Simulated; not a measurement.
Starting structure for the (111) surface of germanium, Sn on one of 1 surface atoms, H on every dangling bond (bottom of the slab: built like the top, H on every dangling bond, free).

```yaml
crystal:
  lattice:
    - [4.07294, 0.00000, 0.00000]
    - [-2.03647, 3.52727, 0.00000]
    - [0.00000, 0.00000, 30.50000]
  atoms:
    - { symbol: Ge, position: [0.00000, 0.00000, 0.31970] }
    - { symbol: Ge, position: [0.33333, 0.66667, 0.34696] }
    - { symbol: Ge, position: [0.33333, 0.66667, 0.42874] }
    - { symbol: Ge, position: [0.66667, 0.33333, 0.45600] }
    - { symbol: Ge, position: [0.66667, 0.33333, 0.53777] }
    - { symbol: Ge, position: [0.00000, 0.00000, 0.56503] }
    - { symbol: Ge, position: [0.00000, 0.00000, 0.64681] }
    - { symbol: Sn, position: [0.33333, 0.66667, 0.67407] }
    - { symbol: H, position: [0.00000, 0.00000, 0.26823] }
    - { symbol: H, position: [0.33333, 0.66667, 0.73177] }
```

Level of theory: PBE (plane waves to 420 eV, PAW).

Slab: 10 atoms, 14.1 Å thick at the start with caps and adatoms; k 8x8x1, smearing 0.025 eV, dipole-corrected; 2 atoms held, the rest relaxed; start symmetry kept, larger cells not searched; no spin (no spin-polarised run to compare, though such a face may carry moments), no spin-orbit, no U. Held atoms (counted from 1): 4, 5.

Problem. Which atoms move most when this structure relaxes, how far, and what energy is gained?

Solution. the energy falls by 0.12 eV. In PBE it lies 0.16 eV a 1x1 cell over the lowest computed structure of the same composition (Sn on one of 1 atoms of the third shell, H on every dangling bond). Moves over a fifth of the largest (Å, atoms counted from 1):

```csv
atom,Δx,Δy,Δz
Sn8,0.00,0.00,0.15
H10,0.00,0.00,0.13
H9,0.00,0.00,0.08
Ge1,0.00,0.00,0.07
Ge7,0.00,0.00,-0.04
```

Path of the relaxation:

```tsv
step	E − E_final (eV)	largest force component (eV/Å)
1	0.120	1.319
2	0.020	0.610
3	0.000	0.065
4	0.000	0.003
```
